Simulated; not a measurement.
## A computed series for Li2S: response to strain

Take Li$_{2}$S in the anti-fluorite structure (space group Fm-3m, No. 225; a = 5.706 Å) as the base.

Strains are applied to the cell and any free atomic positions relax.

Calculations: PBE, no SOC.

Notes on the quantities. energy relative to the base: free energy F.

```csv
isotropic strain (%),energy relative to the base (meV/atom)
-2.5,11.9
-2,7.5
-1.5,4.2
-1,1.8
-0.5,?
0,0.0
0.5,0.4
1.5,3.8
2,6.7
```

Problem. Fit ΔE = Aε² + Bε³ (ε in %) to the rows shown and predict the withheld row.

Solution. Least squares on the printed values gives A = 1.78 and B = -0.051 meV/atom (largest residual 0.0 meV/atom); this predicts 0.5 meV/atom, and the run gives 0.4 meV/atom, in agreement.

Whether these cells are dynamically stable was not tested.
